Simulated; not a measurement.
System: Al vacancy in AlIr (Pm-3m) (neutral cell). The step: a nearby Al atom hops onto the vacant site; the atom moves 2.89 Å along (-0.96, 0.00, 0.00) of the unit cell; the moving atom starts with neighbours 4 Al at 3.01, Al at 3.14; 4 Ir at 2.58, 4 Ir at 2.64 Å and ends with 4 Al at 3.01, Al at 3.14; 4 Ir at 2.58, 4 Ir at 2.64 Å. A PBE band (plane-wave PAW, a 2×2×2 k-point mesh shifted by half a step, 54 host sites, 22 SCF runs with any check of the saddle's order, static, no finite-size correction) gives a forward barrier of 2.32 eV. The saddle point's order was not checked, and it lies on a symmetry element of the cell, where a band can be held. Forms of the defect that were not tried may lie lower.

Single points at the band's start and saddle point can refine it. Rough cost of one point, in units of the band's mean SCF on the same machine:

| Level | Cost of one point |
|---|---|
| PBE, a 3×3×3 k-point mesh shifted by half a step | about 3 |
| r2SCAN at 500 eV, a 2×2×2 k-point mesh shifted by half a step | about 3 |

Q: Which of these move the barrier by more than 0.1 eV, and how far does each move it?

A: Not one does. PBE, a 3×3×3 k-point mesh shifted by half a step: +0.04 eV; r2SCAN at 500 eV, a 2×2×2 k-point mesh shifted by half a step: 0.00 eV. Each functional is compared with PBE at the same k-points.

The program is an electronic-structure code.
